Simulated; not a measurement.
## Migration barriers: interstitial Li in rutile SnO2, charge state +1

Consider interstitial Li in rutile SnO2, charge state +1. Level of theory: PBE, PAW (plane waves to 420 eV).

Cell of 72 host sites held at the relaxed PBE lattice; one k-point at (0.250, 0.250, 0.250); Fermi-Dirac width 0.01 eV, spin-restricted; finite-size errors left in. Energies are static. The charge state is imposed; whether it is stable for some Fermi level was not computed. Sites that were not tried may lie lower.

Barriers: single points on a 2×2×2 k-point mesh shifted by half a step at the bands' geometries.

| Route | Start site over the lowest site run (eV) | Hop (Å) | Forward barrier (eV) | Backward barrier (eV) | Neighbours at the start | Neighbours at the saddle | Saddle order | Forward, on the band's own sampling (eV) |
|---|---|---|---|---|---|---|---|---|
| a direct jump of one Li atom | 0.00 | 1.62 | 0.13 | 0.13 | 4 O at 1.87 Å | 2 O at 1.83, 4 O at 2.25 Å | not checked, on a symmetry element | 0.13 |
| a direct jump of one Li atom | 0.00 | 3.41 | 2.00 | 2.00 | 4 O at 1.87 Å | 2 O at 1.74, 2 O at 1.91 Å | not checked, on a symmetry element | 2.00 |

Paths come from climbing-image nudged elastic band runs.  A band can be held on a symmetry element, so unchecked saddle points there may be too high. A further band (a direct jump of one Li atom, 3.24 Å) gave 0.13 eV forward on its own sampling, 0.13 eV above the lowest site run, but a shoulder points to a second hump between its images, so it is not taken as a result.
